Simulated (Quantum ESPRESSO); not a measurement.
Quantum ESPRESSO run on VFe3 (I4mm, 4 atoms in the cell): self-consistent single point.

Computed with LDA (PZ), PSlibrary PAW (LDA) pseudopotentials (plane waves; Quantum ESPRESSO).

```
VFe3
1.0
   -2.03346     2.03346     2.88264
    2.03346    -2.03346     2.88264
    2.03346     2.03346    -2.88264
V Fe
1 3
Cartesian
  0.00000   0.00000   2.93265
  0.00000   2.03346   1.44132
  2.03346   0.00000   1.44132
  0.00000   0.00000   0.00000
```
Moments meant for the start (each program seeds them in its own way; μB, in the order of the atoms V Fe Fe Fe): 2.0 4.0 4.0 4.0.

Reference input (self-consistent single point, DFT, LDA (PZ), plane waves, PSlibrary PAW (LDA) pseudopotentials): ecutwfc = 55 Ry; ecutrho = 660 Ry; occupations = smearing; smearing = gauss; degauss = 0.0073499 Ry; nspin = 2; potentials = {V: V.pz-spn-kjpaw_psl.1.0.0.UPF, Fe: Fe.pz-n-kjpaw_psl.1.0.0.UPF}; K_POINTS = automatic 5 5 5 0 0 0; conv_thr = 1e-10 Ry; mixing_beta = 0.4. This run's input differs from it in these lines:

```diff
@@ -14,5 +14,3 @@
   ecutrho = 660,
-  occupations = 'smearing',
-  smearing = 'gauss',
-  degauss = 0.0073499,
+  occupations = 'tetrahedra_opt',
   nspin = 2,
```

Log, with long lists cut:

```
     Self-consistent Calculation

     iteration #  1     ecut=    55.00 Ry     beta= 0.40

     total energy              =    -621.68988696 Ry
     estimated scf accuracy    <       0.43085907 Ry

     total magnetization       =     7.07 Bohr mag/cell
     absolute magnetization    =     7.07 Bohr mag/cell

     iteration #  2     ecut=    55.00 Ry     beta= 0.40

     total energy              =    -621.67265102 Ry
     estimated scf accuracy    <       1.90744098 Ry

     total magnetization       =     5.72 Bohr mag/cell
     absolute magnetization    =     5.76 Bohr mag/cell

     iteration #  3     ecut=    55.00 Ry     beta= 0.40

   [... lines left out ...]

     iteration # 47     ecut=    55.00 Ry     beta= 0.40

     total energy              =    -621.94095517 Ry
     estimated scf accuracy    <          1.3E-10 Ry

     total magnetization       =     4.90 Bohr mag/cell
     absolute magnetization    =     6.39 Bohr mag/cell

     iteration # 48     ecut=    55.00 Ry     beta= 0.40

     Magnetic moment per site  (integrated on atomic sphere of radius R)
     atom   1 (R=0.250)  charge= 10.9469  magn= -0.5505
     atom   2 (R=0.250)  charge=  6.4960  magn=  1.5814
     atom   3 (R=0.250)  charge=  6.4960  magn=  1.5814
     atom   4 (R=0.250)  charge=  6.4306  magn=  2.4187
     End of self-consistent calculation

     the Fermi energy is    14.0567 ev

!    total energy              =    -621.94095517 Ry
     estimated scf accuracy    <          9.7E-11 Ry

     total magnetization       =     4.90 Bohr mag/cell
     absolute magnetization    =     6.39 Bohr mag/cell

     convergence has been achieved in  48 iterations

     Forces acting on atoms (cartesian axes, Ry/au):

     atom    1 type  1   force =     0.00000000    0.00000000   -0.00958423
     atom    2 type  2   force =     0.00000000    0.00000000    0.00192027
     atom    3 type  2   force =    -0.00000000    0.00000000    0.00192027
     atom    4 type  2   force =    -0.00000000   -0.00000000    0.00574370

     Total force =     0.011499     Total SCF correction =     0.000001

          total   stress  (Ry/bohr**3)                   (kbar)     P=     -218.04
  -0.00147826  -0.00000000  -0.00000000         -217.46       -0.00       -0.00
  -0.00000000  -0.00147826  -0.00000000           -0.00     -217.46       -0.00
   0.00000000   0.00000000  -0.00149002            0.00        0.00     -219.19

   JOB DONE.
```

The run converged in 48 iterations. Against the reference run the free energy goes up by 8.0 meV/atom, the pressure hardly changes (-21.74 to -21.80 GPa), the largest force goes from 0.297 to 0.246 eV/Å and the size of the net moment hardly changes (1.25 to 1.23 μB/atom). Part of the energy shift is the −TS term of the Gaussian smearing, which the tetrahedron run lacks. The shifts hold for this coarse 5 × 5 × 5 mesh only, and Quantum ESPRESSO warns that forces and stresses with tetrahedra are not recommended, so the change in force is no sign of a better value.

The starting cell comes from a database of computed structures (which also holds hypothetical and non-ambient phases and stackings), without a prior relaxation at this level. Its lattice was rescaled by up to half a per cent. One atom was moved a little off its site on purpose. The magnetic order is the one reached from the typed start; others were not searched systematically. With a pressure of about -22 GPa the cell is away from its equilibrium volume at this level.

Cost on one core of a shared machine: roughly 8 min.
